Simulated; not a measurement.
Magnetic orders in Mn3SnN

The parent structure is Mn₃SnN in the anti-perovskite structure (space group Pm-3m, No. 221; a = 3.817 Å; ferromagnetic).

Each order is relaxed in cell and atoms; arrows give the starting signs on the magnetic atoms.

The values are results of DFT with PBEsol, PAW potentials and a 420 eV plane-wave cutoff, no spin-orbit coupling, not measurements.

Notes on the quantities. energy relative to the base: σ→0; to 0.01 eV only: unlike meshes or grids.

| variant | energy relative to the base | volume per atom |
|---|---|---|
| base | 0.00 eV/atom | 11.12 Å³ |
| non-magnetic | ? | 11.04 Å³ |
| ↑↑↓↓↑↓ start, q = (0, 0, 1/2), 10 atoms | 0.00 eV/atom | 11.12 Å³ |
| ↑↑↑↓↓↓ start, q = (1/2, 1/2, 1/2), 10 atoms | 0.00 eV/atom | ? |

Problem. Complete the table.

Solution. 
- non-magnetic, energy relative to the base: +0.04 eV/atom
- ↑↑↑↓↓↓ start, q = (1/2, 1/2, 1/2), 10 atoms, volume per atom: 11.40 Å³

The magnetic state is the one reached from the starting moments; only collinear orders were tried, while real Mn₃SnN has non-collinear antiferromagnetic order, so none of these rows is its magnetic ground state. The base is a low-moment ferromagnetic state (about 0.75 μB per Mn), and its cell is much smaller than that of real Mn₃SnN, whose moments are larger. The ↑↑↑↓↓↓ start stayed antiferromagnetic, with larger moments (1.2 to 1.4 μB per Mn), and relaxed to a tetragonal cell (P4/mmm). No phonon test of stability was made. The ↑↑↓↓↑↓ start, q = (0, 0, 1/2), did not keep its order: it ended in the same ferromagnetic state as the base, so its row says nothing about an antiferromagnet. Spin-polarised in the final run: base, ↑↑↓↓↑↓ start, q = (0, 0, 1/2), 10 atoms and ↑↑↑↓↓↓ start, q = (1/2, 1/2, 1/2), 10 atoms; the other runs are not.
